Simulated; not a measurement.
BeBr2 (Ibam, No. 72), treated with PBE-D4 (plane waves, PAW).

Numerical settings: plane-wave cutoff 500 eV, scalar-relativistic PAW data made under PBE.

Computed at the level's own relaxed cell.

Task: What does this level give for the equilibrium volume per atom?

Result: 
- equilibrium volume per atom = 26.73 Å³/atom

The computed numbers hold no vibrational or temperature effects.

Cost on a shared machine: around 4 core-minutes (rough).

The program is an electronic-structure code.
